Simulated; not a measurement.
# Smallest direct gap on the k points sampled of SrLaAlO4 (I4mm, No. 107, 7 atoms in the cell; start mp-1218184) at several levels of theory

No measured value is used here.

```
level (code)         value (eV)  cell (Å³/atom)
-------------------  ----------  --------------
LDA               3.16           12.14
PBEsol+SOC        3.16           12.49
r²SCAN+SOC        3.72           12.49
HSE06+SOC            ?           12.49
PBE0              5.55           12.49
```

What belongs in the gaps?


- HSE06+SOC, value (eV): 4.75

At these levels the smallest gap is indirect and lower: LDA 2.94, PBEsol+SOC 2.99, r²SCAN+SOC 3.53, HSE06+SOC 4.55, PBE0 5.32 eV. Computed values are for a static lattice. Levels without +SOC have no spin–orbit coupling; where heavier elements are present it shifts gaps, mostly down, and can invert bands.  Values are at the PBEsol cell; LDA at the level's own equilibrium cell. Cutoffs and k meshes differ between the levels. The program's density-functional and Hartree–Fock values are scalar-relativistic unless marked +SOC, with PAW data made under PBE.

A start named mp-… is a Materials Project structure, which need not be a measured phase.
